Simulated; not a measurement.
diamond-type Ge, (001) cell, strained to Si -3.0% (held in plane at the lattice of Si strained by -3 %): strain -7.88 and -7.88 % in plane, +5.98 % along the normal after relaxing.

```xyz
4
Lattice="3.7530 0.0000 0.0000 0.0000 3.7530 0.0000 0.0000 0.0000 6.1059" Properties=species:S:1:pos:R:3 pbc="T T T"
Ge     0.0000     0.0000     0.0000
Ge     1.8765     0.0000     1.5265
Ge     1.8765     1.8765     3.0530
Ge     0.0000     1.8765     4.5794
```

Values marked by level come from PBE (plane waves to 420 eV, PAW); PBE with spin-orbit coupling (plane waves to 420 eV, PAW); HSE06 (plane waves to 420 eV, PAW); HSE06 with spin-orbit coupling (plane waves to 420 eV, PAW). Geometries and values that name no level are of the first. Values not marked SOC have no spin–orbit coupling; PBE gaps are too small against experiment. Its k-point mesh 8×8×5, Fermi–Dirac width 0.01 eV. HSE06 ran on meshes of its own (5×5×3); its edges and gaps are taken over the mesh and over extra points off it, mostly where PBE has its edges.

All levels ran on one geometry.

| level | mesh | gap (eV) | valence edge over the mean potential (eV) | conduction edge (eV) |
|---|---|---|---|---|
| PBE | 8×8×5 | closed, bands overlapping by 0.5 | – | – |
| HSE06 | 5×5×3 | 0.06 | – | – |
| PBE+SOC | 8×8×5 | closed, bands overlapping by 0.5 | – | – |
| HSE06+SOC | 5×5×3 | closed, bands overlapping by 0.1 | – | – |
